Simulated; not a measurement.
Start from Si in the diamond structure (space group Fd-3m, No. 227; a = 5.470 Å). Axes: x, y, z lie along the cube axes.

Level of theory: PBE (PAW; 420 eV plane waves; spin-orbit coupling left out).

Before the change:

| Property | Result |
|---|---|
| Valence-band top at Γ | 0.00, 0.00, 0.00 eV |
| Shortest interatomic distance | 2.369 Å |

One thing is altered: tensile biaxial strain of 2.50 % in the plane normal to [001], as in epitaxy on a mismatched substrate; the out-of-plane cell vector and the atoms relax.

Question: What happens to the valence-band top at Γ?

Answer: The valence-band top at Γ (three highest levels, from the VBM) changes from 0.00, 0.00, 0.00 eV to 0.00, -0.29, -0.29 eV.

Question: What does the calculation give for the shortest interatomic distance after the change?

Answer: The shortest interatomic distance rises by 0.025 Å to 2.394 Å.

The levels and masses belong to the bands next to the band gap. No phonon test of stability was made.
